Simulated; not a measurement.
Cell and atoms of liquid or glassy (it is in mid-quench) La24O36: The frame is taken from the quench, at a set temperature of 2102 K (mean kinetic temperature of the ramp that ends there 2325 K), run with the CHGNet potential and a short-range wall. O atoms were pushed apart under 1.9 Å during the dynamics, to hinder bonds among them. The volume is set by the preparation, not predicted. It is a model cell: composition and starting density were chosen by hand, and all elements were melted together. The stretch lasted under a few ps.

```
CELL_PARAMETERS angstrom
     10.40634     0.00000     0.00000
      0.00000    10.40634     0.00000
      0.00000     0.00000    10.40634
ATOMIC_POSITIONS crystal
  La 0.66698 0.18558 0.10015
  La 0.18987 0.32171 0.90015
  La 0.38642 0.01953 0.58483
  La 0.76223 0.66484 0.25731
  La 0.30196 0.14006 0.25967
  La 0.95394 0.35879 0.16732
  La 0.46508 0.85552 0.16352
  La 0.74727 0.54885 0.85085
  La 0.48197 0.34703 0.74328
  La 0.92166 0.97072 0.16112
  La 0.61322 0.87043 0.81076
  La 0.46622 0.55398 0.02435
  La 0.67378 0.98563 0.43441
  La 0.30876 0.46700 0.38740
  La 0.24455 0.00848 0.94109
  La 0.66951 0.34185 0.45870
  La 0.64194 0.64414 0.55497
  La 0.97312 0.50240 0.57787
  La 0.02693 0.16761 0.45147
  La 0.15888 0.86110 0.43920
  La 0.30285 0.68646 0.74427
  La 0.96710 0.85354 0.75903
  La 0.86180 0.20970 0.83539
  La 0.15522 0.67559 0.09531
  O  0.50897 0.26402 0.25431
  O  0.43263 0.02336 0.37616
  O  0.21267 0.07103 0.47431
  O  0.94782 0.97335 0.39683
  O  0.17404 0.30369 0.38737
  O  0.71087 0.42308 0.68043
  O  0.78333 0.47006 0.11930
  O  0.62432 0.70795 0.04598
  O  0.69397 0.92366 0.62766
  O  0.43967 0.46168 0.55554
  O  0.82908 0.65414 0.68717
  O  0.13531 0.60445 0.45795
  O  0.39238 0.91859 0.77076
  O  0.79108 0.53255 0.43695
  O  0.30732 0.52703 0.18963
  O  0.08416 0.82000 0.94498
  O  0.79375 0.97900 0.87522
  O  0.28419 0.53204 0.88370
  O  0.93936 0.40845 0.90323
  O  0.21239 0.19262 0.05368
  O  0.13370 0.72843 0.64051
  O  0.82648 0.25722 0.35232
  O  0.88190 0.16261 0.08396
  O  0.21377 0.89219 0.20941
  O  0.36060 0.83038 0.45630
  O  0.96795 0.30879 0.64923
  O  0.69564 0.98005 0.16243
  O  0.55162 0.63667 0.79918
  O  0.95154 0.75728 0.17598
  O  0.65050 0.18965 0.61201
  O  0.35785 0.73592 0.99387
  O  0.41762 0.02194 0.02994
  O  0.56583 0.37783 0.96260
  O  0.05823 0.08115 0.80830
  O  0.60537 0.80353 0.38978
  O  0.31296 0.19787 0.76855
```

Method: PBE, scalar-relativistic without spin-orbit coupling (plane waves to 420 eV, PAW). Sampling: the zone centre alone; Fermi-Dirac width 0.1 eV; no spin polarisation.

What static pressure (without the ions' kinetic part) does the frame have on this sampling and cutoff?

2.81 GPa

Which atoms bear the largest forces, and how large is the r.m.s. force component?

O56 (4.46 eV/Å along [0.83, 0.07, 0.55]), La20 (4.45 eV/Å along [-0.18, -0.91, -0.38]), La1 (4.33 eV/Å along [-0.93, 0.24, 0.26]), La19 (4.29 eV/Å along [-0.53, 0.35, 0.77]), La15 (4.11 eV/Å along [-0.49, -0.59, -0.64]), O59 (3.92 eV/Å along [0.29, -0.91, -0.30]), La4 (3.83 eV/Å along [0.25, 0.09, -0.96]), La8 (3.77 eV/Å along [0.21, -0.42, 0.88]). The r.m.s. component is 1.41 eV/Å.
